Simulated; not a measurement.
The parent structure is CdS in the wurtzite structure (space group P6_3mc, No. 186; a = 4.1636 Å, c = 6.7672 Å).

Structures relaxed with r2SCAN, no spin-orbit coupling.

Base:

Simulated powder pattern, Cu Kα1, λ = 1.54056 Å (kinematic, ideal powder, no thermal factors, no anomalous dispersion; the 8 strongest lines at most, above 2 %, up to 2θ = 90°):

```json
[
 {"2θ (°)": "24.67", "I/Imax (%)": "59", "hkl": "(100)"},
 {"2θ (°)": "26.32", "I/Imax (%)": "43", "hkl": "(002)"},
 {"2θ (°)": "28.02", "I/Imax (%)": "100", "hkl": "(101)"},
 {"2θ (°)": "36.38", "I/Imax (%)": "27", "hkl": "(102)"},
 {"2θ (°)": "43.43", "I/Imax (%)": "49", "hkl": "(110)"},
 {"2θ (°)": "47.51", "I/Imax (%)": "50", "hkl": "(103)"},
 {"2θ (°)": "51.50", "I/Imax (%)": "39", "hkl": "(112)"},
 {"2θ (°)": "82.65", "I/Imax (%)": "19", "hkl": "(213)"}
]
```

After one change:

Simulated powder pattern, Cu Kα1, λ = 1.54056 Å (kinematic, ideal powder, no thermal factors, no anomalous dispersion; the 8 strongest lines at most, above 2 %, up to 2θ = 90°):

```
2θ (°)  I/Imax (%)
------  ----------
25.73           43
25.90           89
27.32           90
29.29          100
29.39           59
45.47           68
45.78           35
49.65           53
```

**Question.** Which of these changes matches the shifts?
A. x(Zn) = 0.333, 12 atoms, P31m
B. x(Zn) = 0.667, 12 atoms, P6_3mc
C. x(Zn) = 0.75, 8 atoms, P3m1
D. x(Zn) = 0.5, 12 atoms, Cm (arrangement B)

**Answer.** D, x(Zn) = 0.5, 12 atoms, Cm (arrangement B). Its volume per atom is 22.35 Å³ against 25.40 Å³, and its space group is Cm (No. 8).

Each cell is one ordered arrangement of few atoms, which overstates ordering effects compared with a random alloy. Stability against distortions was not tested.
